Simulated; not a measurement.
Start of a relaxation of fcc Al (1 1 1) on diamond (1 1 1) (film strained to the substrate, faces as cut), prepared with a machine-learned potential:

```
CELL_PARAMETERS angstrom
      5.05093     0.00000    -0.02138
      2.52547     4.37424     0.02104
      0.10680    -1.64245    23.62342
ATOMIC_POSITIONS crystal
  C  0.02307 0.25759 0.02829
  C  0.68658 0.36795 0.02934
  C  0.09913 0.75368 0.02711
  C  0.58145 0.70145 0.02871
  C  0.08778 0.29492 0.09104
  C  0.60170 0.30964 0.09093
  C  0.09094 0.79417 0.08941
  C  0.58679 0.79466 0.09157
  C  0.75281 0.97572 0.11102
  C  0.25195 0.97146 0.11353
  C  0.75748 0.47718 0.11714
  C  0.25893 0.46922 0.11105
  C  0.74318 0.99640 0.17736
  C  0.24238 0.99430 0.17860
  C  0.74523 0.49736 0.18064
  C  0.24574 0.49332 0.17734
  C  0.40609 0.66903 0.20080
  C  0.90888 0.67120 0.20056
  C  0.40692 0.16846 0.19970
  C  0.90623 0.16887 0.20087
  C  0.39477 0.69166 0.26613
  C  0.89702 0.69211 0.26612
  C  0.39589 0.19093 0.26535
  C  0.89586 0.19036 0.26619
  C  0.05948 0.36463 0.28761
  C  0.55818 0.36493 0.28748
  C  0.05901 0.86570 0.28838
  C  0.55876 0.86569 0.28752
  C  0.04872 0.38587 0.35318
  C  0.54707 0.38727 0.35267
  C  0.04798 0.88758 0.35378
  C  0.54760 0.88795 0.35304
  C  0.70922 0.06355 0.37492
  C  0.21220 0.06049 0.37568
  C  0.71012 0.56072 0.37433
  C  0.21182 0.55981 0.37497
  C  0.69747 0.08746 0.44032
  C  0.20274 0.08063 0.44160
  C  0.69920 0.58218 0.43954
  C  0.20070 0.58070 0.44038
  C  0.36542 0.75019 0.46335
  C  0.86038 0.75880 0.45982
  C  0.36142 0.25858 0.46424
  C  0.86466 0.25945 0.46236
  C  0.35752 0.76411 0.52950
  C  0.84714 0.78548 0.52320
  C  0.34950 0.28105 0.53163
  C  0.85944 0.28205 0.52796
  C  0.00402 0.48062 0.55069
  C  0.53760 0.42620 0.55436
  C  0.01594 0.95113 0.54654
  C  0.51256 0.94384 0.54928
  C  0.88921 0.68513 0.61223
  C  0.66199 0.30435 0.61751
  C  0.93932 0.97144 0.60870
  C  0.54754 0.87410 0.61170
  Al 0.28039 0.79120 0.66355
  Al 0.47209 0.19249 0.67744
  Al 0.88506 0.45469 0.67741
  Al 0.56399 0.80074 0.77062
  Al 0.88422 0.12915 0.77022
  Al 0.21399 0.49009 0.77721
  Al 0.86709 0.82412 0.87648
  Al 0.20596 0.14179 0.86482
  Al 0.54652 0.48119 0.87165
  Al 0.26536 0.90040 0.96903
  Al 0.70137 0.98970 0.98989
  Al 0.14769 0.44365 0.96657
```

Calculation: PBE (plane waves to 420 eV, PAW). No spin–orbit coupling; the runs are not spin-polarised. Its k-point mesh 6×6×1, Fermi–Dirac width 0.05 eV.

Held fixed: cell quantities a, b, gamma; free forces relaxed under 0.04 eV/Å.

### Question
What does it relax into, and how much energy is released?

### Answer
The energy falls by 6.603 eV, and the end has space group P1.

```
CELL_PARAMETERS angstrom
      5.04868    -0.00033    -0.15254
      2.52287     4.37386    -0.12987
     -0.50463    -2.10663    24.08739
ATOMIC_POSITIONS crystal
  C  0.98474 0.14987 0.03385
  C  0.63587 0.29201 0.03331
  C  0.13077 0.78484 0.03381
  C  0.49509 0.64229 0.03447
  C  0.05719 0.24817 0.09599
  C  0.56673 0.25744 0.09391
  C  0.06782 0.75844 0.09490
  C  0.55640 0.74899 0.09620
  C  0.72835 0.93109 0.11317
  C  0.22890 0.93500 0.12037
  C  0.72857 0.43397 0.12019
  C  0.22948 0.42981 0.11313
  C  0.72685 0.96744 0.18019
  C  0.22677 0.96904 0.18290
  C  0.72684 0.46849 0.18279
  C  0.22698 0.46714 0.18013
  C  0.39212 0.64598 0.20330
  C  0.89373 0.64681 0.20243
  C  0.39359 0.14709 0.20248
  C  0.89224 0.14602 0.20340
  C  0.39013 0.68115 0.26745
  C  0.89169 0.68225 0.26712
  C  0.39154 0.18238 0.26705
  C  0.89027 0.18118 0.26759
  C  0.05722 0.36017 0.28861
  C  0.55658 0.36022 0.28890
  C  0.05693 0.86010 0.28909
  C  0.55692 0.86017 0.28838
  C  0.05529 0.39548 0.35324
  C  0.55455 0.39544 0.35300
  C  0.05512 0.89536 0.35346
  C  0.55480 0.89542 0.35274
  C  0.71951 0.07437 0.37440
  C  0.22242 0.07324 0.37467
  C  0.71959 0.57449 0.37427
  C  0.22220 0.57330 0.37485
  C  0.71753 0.10951 0.43856
  C  0.22060 0.10861 0.43930
  C  0.71760 0.60971 0.43847
  C  0.22027 0.60867 0.43948
  C  0.38487 0.78848 0.46166
  C  0.88469 0.78688 0.45912
  C  0.38481 0.28816 0.46171
  C  0.88519 0.28680 0.45891
  C  0.38257 0.82584 0.52867
  C  0.88245 0.82139 0.52171
  C  0.38262 0.32452 0.52871
  C  0.88367 0.32096 0.52145
  C  0.03715 0.50665 0.54585
  C  0.55833 0.49702 0.54687
  C  0.03675 0.00768 0.54570
  C  0.55682 0.99837 0.54798
  C  0.89663 0.61470 0.60801
  C  0.67655 0.47004 0.60795
  C  0.89779 0.10540 0.60742
  C  0.69044 0.96426 0.60855
  Al 0.25160 0.71166 0.66043
  Al 0.55196 0.06972 0.68856
  Al 0.94289 0.36834 0.68037
  Al 0.57330 0.75047 0.77108
  Al 0.91546 0.08100 0.77223
  Al 0.24174 0.44148 0.77569
  Al 0.91704 0.79578 0.87065
  Al 0.23982 0.14314 0.86592
  Al 0.59416 0.46749 0.86915
  Al 0.26187 0.87562 0.96092
  Al 0.56348 0.18140 0.95350
  Al 0.91000 0.54811 0.98181
```
